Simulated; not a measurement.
## Input and output of a self-consistent single point for Ga2O3 (P1, 10 atoms in the cell) (unnamed code)

Level of theory: PBE0, PAW files made with PBE (plane waves; the unnamed code).

Input:

Unnamed-code input:
```yaml
# Ga2O3
crystal:
  lattice:
    - [2.498700, 1.442625, 4.483550]
    - [-2.498700, 1.442625, 4.483550]
    - [0.000000, -2.885250, 4.483550]
  atoms:
    - { symbol: Ga, position: [0.856428, 0.859193, 0.850971] }
    - { symbol: Ga, position: [0.141159, 0.145363, 0.146695] }
    - { symbol: Ga, position: [0.640027, 0.641574, 0.641820] }
    - { symbol: Ga, position: [0.358699, 0.355854, 0.353651] }
    - { symbol: O, position: [0.749769, 0.451309, 0.049380] }
    - { symbol: O, position: [0.249877, 0.558868, 0.948505] }
    - { symbol: O, position: [0.055238, 0.747545, 0.451375] }
    - { symbol: O, position: [0.947278, 0.250979, 0.551137] }
    - { symbol: O, position: [0.445941, 0.050269, 0.754999] }
    - { symbol: O, position: [0.555584, 0.939048, 0.251467] }
basis:
  ecutwfc: 420.0
kpoints:
  mp_grid: { grid: [3, 3, 3] }
hamiltonian:
  xc: pbe0
  pseudopotentials: { paw: { folder: ./paw }, kind: paw }
scf:
  occupations: { method: fixed }
output:
  forces: true
  eigenvalues: true
  stress: true
```

Log, with long lists cut:

```
WARN output.stress: scf.convergence.dr2_threshold = 1e-7 eV (the SCF's general default) is looser than the 1e-9 eV advised for a printed stress (1e-10 eV for …
WARN output.stress: scf.exx.energy_threshold = 1e-6 eV is looser than the 1e-7 eV advised for a stress under a hybrid functional (1e-8 eV for each atom of the …
WARN dft: RAYON_NUM_THREADS=1 ignored (pool sized by the plan → 1); use --threads N
Pseudopotentials: kind: paw
Pseudopotential: Ga, paw, valence charge 13
Pseudopotential: O, paw, valence charge 6
davidson cushion auto → on  (no smearing: the cushion is to keep the highest requested band from converging to the state above it …
Crystal: 10 atoms, lattice volume = 96.971 Å³
Basis set: ecut = 420 eV, 1899 PW (Γ), exchange–correlation on 72×72×72 points (8 copies of the dense FFT grid, shifted against one another)
Bands: 54, of which v1, the nominal top of the filled ones, is band 44 counted from 1 (43 counted from 0)
Symmetry: 1 space group operations
Space group: P1 (ITA 1), of the structure as read, at distance tolerance 4.6e-5 Å
k-points: 14 of 27 (time reversal used)
PAW frozen core: Ga, regenerated for the run's functional, and the local potential with it
PAW frozen core: O, regenerated for the run's functional, and the local potential with it
Initial density: superposition of atomic densities (chi_scale 0.1, normalization cell, long waves kept (reshape's long-wave potential 0.01 eV rms))
Initial wavefunctions: pseudopotential atomic-orbital guess
Eigensolver: davidson
Functional: x = pbe(κ = 0.804, μ = 0.2195149727645171), c = pbe(β = 0.06672455060314922), warm-up for x = 0.75 pbe(κ = 0.804, μ = 0.2195149727645171) + 0.25 exact, c = pbe(β = 0.06672455060314922)
   [... inner SCF lines left out ...]
SCF 1 stopped early in 5 iterations: F = -18539.740076 eV  dr2 = 7.79e-4
Functional: x = 0.75 pbe(κ = 0.804, μ = 0.2195149727645171) + 0.25 exact, c = pbe(β = 0.06672455060314922)
Exchange kernel: α = 0.2500, full range, Wigner–Seitz truncation, v(0) = 6581.4044 eV·Å³, q-mesh 3×3×3, nearest image of the exchange supercell L = 14.99 Å, …
SCF 2 stopped early in 7 iterations: F = -18541.801421 eV  dr2 = 1.25e-5
hybrid outer 1: dexx = +6.336e-2 eV, tail = 2.79e-4 eV
Exchange kernel: α = 0.2500, full range, Wigner–Seitz truncation, v(0) = 6581.4044 eV·Å³, q-mesh 3×3×3, nearest image of the exchange supercell L = 14.99 Å, …
SCF 3 converged in 6 iterations: F = -18541.799866 eV  dr2 = 8.48e-10
hybrid outer 2: dexx = +4.984e-6 eV, tail = 1.33e-7 eV, Δε = 3.09e-3 eV (about 8.56e-5 eV left of the loop's levels), ΔF = 3.80e-3 eV/Å (tail 9.43e-4)
Exchange kernel: α = 0.2500, full range, Wigner–Seitz truncation, v(0) = 6581.4044 eV·Å³, q-mesh 3×3×3, nearest image of the exchange supercell L = 14.99 Å, …
SCF 4 converged in 2 iterations: F = -18541.799865 eV  dr2 = 9.10e-10
hybrid outer 3: dexx = +4.861e-9 eV, tail = 2.02e-9 eV, Δε = 1.03e-4 eV (about 1.45e-5 eV left of the loop's levels), ΔF = 5.96e-5 eV/Å (tail 6.14e-5)
hybrid SCF converged: 3 outer / 15 inner (+5 warm-up), last move |dexx| = 4.86e-9 eV, tail = 2.02e-9 eV
Stability not checked (fock_operator)
Free energy (F): -18541.799865 eV
Frozen-core exchange: fock
Harris-Foulkes:  -18541.799865 eV  (|F-HF|=1.46e-11)
Internal energy: -18541.799865 eV  (E = F + TS)
E sigma→0 (E₀):  -18541.799865 eV
Fermi energy:    7.446749 eV
--- Per-component energies (eV) ---
  E_band       = -240.345647
  E_kinetic    = 1469.353876
  E_local      = -6416.544559  (includes V_loc(G=0)·N_el)
  E_nonlocal   = -32.092810
  E_hartree    = 3873.621802
  E_xc         = -522.184662
  E_vxc        = -591.690149  (∫ρ·V_xc dr)
  E_exx        = -348.408908  (= α·E_x^exact, valence–valence)
  E_paw        = -8806.530788  (= ΣΔE_a)
  E_vpaw       = -1719.801448  (= ΣTr[D̂ρ^β])
  E_aug_tail   = 0.003917  (compensation charges beyond the density's cutoff)
  E_ewald      = -7759.111285
  E_core_change = 0.093552  (= ΣΔE_core)
  E_smearing   = -0.000000  (= −TS)
  E_closure    = -0.000000  (closes the sum)
  Σ components = -18541.799865   (vs F -18541.799865, Δ=0.00e0)
--- Forces (eV/Å), atoms counted from 1 ---
  atom   1  Ga     0.11523750    -0.29095782    -0.23932019
  atom   2  Ga     0.09009210     0.12464412    -0.13948018
  atom   3  Ga     0.11274891     0.06146360     0.60828276
  atom   4  Ga    -0.03222416    -0.16695339     0.15119191
  atom   5  O      0.35016421    -0.32049558    -0.06986541
  atom   6  O      0.08759786    -0.24413224    -0.32642966
  atom   7  O     -0.11187349     0.16490652    -0.10661397
  atom   8  O      0.05983226     0.01401081    -0.00477509
  atom   9  O     -0.28661302     0.40367349    -0.07868315
  atom  10  O     -0.38496336     0.25384121     0.20569465
  max |Σ_I F_I| component: 1.68e-6 eV/Å
--- Stress (GPa, compression-positive) ---
       -2.163662      -0.066175      -0.092185
       -0.066175      -0.973362       0.400330
       -0.092185       0.400330      -1.524420
  P = ⅓ Tr σ = -1.5538 GPa (-15.538 kbar)
  The stress holds the Pulay correction. Without it, at fixed plane waves, as pw.x and ABINIT print it: P = -1.9708 GPa
--- Band table (eV; the first three rows and the last of 14) ---
  k-point 0: bands = ["-13.0863", "-11.2131", "-11.1583", "-11.0130", "-10.9759", "-10.9525", "-7.1898", "-7.1844", "-7.1094", "-7.1036", "-6.9939", "-6.9460", "-6.9214", "-6.9156", "-6.8940", "-6.8900", "-6.8386", "-6.8327", "-6.7709", "-6.7606", [...]
  k-point 1: bands = ["-12.5932", "-11.5782", "-11.2169", "-11.1207", "-11.0244", "-11.0019", "-7.1293", "-7.1230", "-7.0711", "-7.0591", "-7.0036", "-6.9705", "-6.9421", "-6.9232", "-6.9062", "-6.8878", "-6.8689", "-6.8395", "-6.7983", "-6.7672", [...]
  k-point 2: bands = ["-12.5958", "-11.5840", "-11.2314", "-11.0941", "-11.0378", "-10.9919", "-7.1273", "-7.1172", "-7.0786", "-7.0581", "-7.0032", "-6.9708", "-6.9406", "-6.9254", "-6.9017", "-6.8889", "-6.8639", "-6.8335", "-6.7987", "-6.7712", [...]
  k-point 13: bands = ["-12.0662", "-11.9003", "-11.3618", "-11.2129", "-11.0606", "-11.0070", "-7.1194", "-7.1103", "-7.0651", "-7.0550", "-7.0214", "-6.9955", "-6.9876", "-6.9564", "-6.9332", "-6.8711", "-6.8413", "-6.8149", "-6.8090", "-6.7561", [...]
```

The run converged, with 20 iterations in all over 4 SCF loops.

The starting cell comes from a database of computed structures (which also holds hypothetical and non-ambient phases and stackings), without a prior relaxation at this level. Its atoms were displaced at random from the sites of space group no. 167. The unnamed code's pressure includes its estimate of the finite-basis (Pulay) stress.

Cost on one core of a shared machine: roughly 3 min.
